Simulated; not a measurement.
Consider a 24-atom cell of (Zr,La,Nb)OO started in the polar orthorhombic (Pca2_1) structure, site fractions Zr 0.750, La 0.125, Nb 0.125, short-range order -0.23 among the nearest mixed sites of the first mixed sublattice (0 is random, a negative value favours unlike neighbours), space group P1 at the end. Its start:

```yaml
crystal:
  lattice:
    - [-0.00638, 5.15927, 5.20177]
    - [0.02124, -5.20510, 5.24733]
    - [5.40795, -5.19657, 0.03047]
  atoms:
    - { symbol: Zr, position: [0.26119, 0.96284, 0.03301] }
    - { symbol: Zr, position: [0.77086, 0.47994, 0.02794] }
    - { symbol: Zr, position: [0.22317, 0.51073, 0.97507] }
    - { symbol: Zr, position: [0.71475, 0.02929, 0.96712] }
    - { symbol: La, position: [0.73167, 0.00080, 0.48319] }
    - { symbol: Nb, position: [0.23766, 0.50391, 0.47119] }
    - { symbol: Zr, position: [0.76059, 0.48835, 0.53635] }
    - { symbol: Zr, position: [0.24523, 0.99398, 0.52319] }
    - { symbol: O, position: [0.37101, 0.96278, 0.35010] }
    - { symbol: O, position: [0.92284, 0.47026, 0.37443] }
    - { symbol: O, position: [0.20525, 0.65317, 0.60986] }
    - { symbol: O, position: [0.74915, 0.17574, 0.66732] }
    - { symbol: O, position: [0.54477, 0.38344, 0.12741] }
    - { symbol: O, position: [0.03268, 0.81591, 0.12720] }
    - { symbol: O, position: [0.11177, 0.28860, 0.87139] }
    - { symbol: O, position: [0.59813, 0.81069, 0.83747] }
    - { symbol: O, position: [0.85518, 0.61641, 0.75024] }
    - { symbol: O, position: [0.33805, 0.16109, 0.71300] }
    - { symbol: O, position: [0.89984, 0.09914, 0.24549] }
    - { symbol: O, position: [0.39855, 0.58241, 0.29923] }
    - { symbol: O, position: [0.14490, 0.85595, 0.78727] }
    - { symbol: O, position: [0.58625, 0.39056, 0.76996] }
    - { symbol: O, position: [0.61242, 0.85359, 0.21362] }
    - { symbol: O, position: [0.13610, 0.36242, 0.23894] }
```

Methods: PBE (plane waves to 420 eV, PAW); HSE06 (plane waves to 420 eV, PAW). Geometries and values that name no level are of the first. Scalar-relativistic, without spin–orbit coupling; the runs are not spin-polarised; PBE gaps are too small against experiment. Its k-point mesh 4×4×4, Fermi–Dirac width 0.01 eV. HSE06 ran on meshes of its own (3×3×3); its edges and gaps are taken over the mesh and over extra points off it, mostly where PBE has its edges.

Q: Predict the alloy's volume, bond lengths and gap.

A: The volume per atom is 12.08 Å³ and the O–Zr bonds (within 1.22 times the sum of covalent radii) is 2.223 Å on average, from 1.996 to 2.843 (43). The La–O bonds (within 1.22 times the sum of covalent radii) comes out as 2.501 Å on average, from 2.374 to 2.685 (8) and the Nb–O bonds (within 1.22 times the sum of covalent radii) is 2.153 Å on average, from 1.933 to 2.538 (8). The check of the structure type is not passed: over a tenth of the atoms count other neighbours than the ideal type within 1.2 times their shortest bond (scaled by covalent radii), so no mixing enthalpy is given and the PBE gap over the mesh and listed points off it is 3.35 eV. The HSE06 gap (3×3×3 mesh) is 4.87 eV.
